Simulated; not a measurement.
**NaNbO3 (P4/mbm, No. 127, 10 atoms in the cell; start mp-4419; a measured phase of this formula has another space group)**

The numbers are results of PBEsol (plane waves, PAW), not measurements.

Numerical settings: plane-wave cutoff 520 eV, 6×6×8 k mesh (along the axes of the cell as run), Fermi–Dirac smearing 0.01 eV, no spin polarisation, scalar-relativistic PAW data made under PBE.

Cell (relaxed at this level):

```yaml
crystal:
  lattice:
    - [5.47729, 0.00000, 0.00000]
    - [0.00000, 5.47729, 0.00000]
    - [0.00000, 0.00000, 3.95516]
  atoms:
    - { symbol: Na, position: [0.00000, 0.50000, 0.50000] }
    - { symbol: Na, position: [0.50000, 0.00000, 0.50000] }
    - { symbol: Nb, position: [0.50000, 0.50000, 0.00000] }
    - { symbol: Nb, position: [0.00000, 0.00000, 0.00000] }
    - { symbol: O, position: [0.80203, 0.69797, 0.00000] }
    - { symbol: O, position: [0.19797, 0.30203, 0.00000] }
    - { symbol: O, position: [0.30203, 0.80203, 0.00000] }
    - { symbol: O, position: [0.69797, 0.19797, 0.00000] }
    - { symbol: O, position: [0.00000, 0.00000, 0.50000] }
    - { symbol: O, position: [0.50000, 0.50000, 0.50000] }
```

```
Quantity                                       Value
-------------------------------------------  -------
band gap                                     1.67 eV
smallest direct gap on the k points sampled  2.00 eV
direct gap at Γ                              2.24 eV
```

Spin–orbit coupling is not included.

The result took around 23 core-seconds (rough).

A start named mp-… is a Materials Project structure, which need not be a measured phase.
